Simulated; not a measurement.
**Wurtzite MgSe (model structure): properties by level of theory**

```
level (code)         equilibrium lattice constant a (Å)  c axis length (Å)  enthalpy of formation (eV/atom)
-------------------  ----------------------------------  -----------------  -------------------------------
PBEsol                                     ___              6.790                              ___
PBE-D3(BJ)                                 ___              6.773                           -1.231
PBE-D4                                     ___              6.786                           -1.270
rVV10                                    4.249              6.878                           -1.272
```

What belongs in the gaps?


- PBEsol, equilibrium lattice constant a (Å): 4.218
- PBEsol, enthalpy of formation (eV/atom): -1.219
- PBE-D3(BJ), equilibrium lattice constant a (Å): 4.199
- PBE-D4, equilibrium lattice constant a (Å): 4.209

Caveats: a distance lies near a switch of the dispersion term, which can move the cell (PBE-D4). The program's density-functional and Hartree–Fock values are scalar-relativistic unless marked +SOC, with PAW data made under PBE.

The computed numbers hold no vibrational or temperature effects.

A model structure was made by putting elements into a prototype or built by hand; it is no filed structure, need not be a known phase, and can be a saddle point held by its symmetry.
